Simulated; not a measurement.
A structure of SnS2 on SnS2 (SnS2 octahedral (1T); facing atoms over hollows or bridges) off equilibrium:

```
CELL_PARAMETERS angstrom
      3.66429     0.00000     0.00000
     -1.83214     3.17337     0.00000
      0.00000     0.00000    27.02000
ATOMIC_POSITIONS crystal
  S  0.66667 0.33333 0.33309
  Sn 0.00000 0.00000 0.38786
  S  0.33333 0.66667 0.44264
  S  0.66667 0.33333 0.55736
  Sn 0.33333 0.66667 0.61214
  S  0.00000 0.00000 0.66691
```

All values below come from PBE+D3(BJ) (plane waves to 420 eV, PAW). No spin–orbit coupling. Its k-point mesh 9×9×1, Fermi–Dirac width 0.01 eV. A dipole correction is on.

**Question.** What forces act on the atoms (eV/Å, in the order given)?

**Answer.** 
```
atom     Fx     Fy      Fz
----  -----  -----  ------
S1    0.000  0.000  -0.040
Sn2   0.000  0.000   0.033
S3    0.000  0.000   0.067
S4    0.000  0.000  -0.066
Sn5   0.000  0.000  -0.024
S6    0.000  0.000   0.031
```
